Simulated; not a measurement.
# Energy of zinc-blende BaO (model structure) less that of rock-salt BaO, by level of theory

No measured value is used here.

```tsv
level (code)	value (meV/atom)
LDA	92
PBE	36
PBEsol	…
```

### Question
Fill in the missing entries.

### Answer

- PBEsol, value (meV/atom): 66

Each level is taken at its own relaxed cell. The program's density-functional and Hartree–Fock values are scalar-relativistic unless marked +SOC, with PAW data made under PBE.

A model structure was made by putting elements into a prototype or built by hand; it is no filed structure, need not be a known phase, and can be a saddle point held by its symmetry.
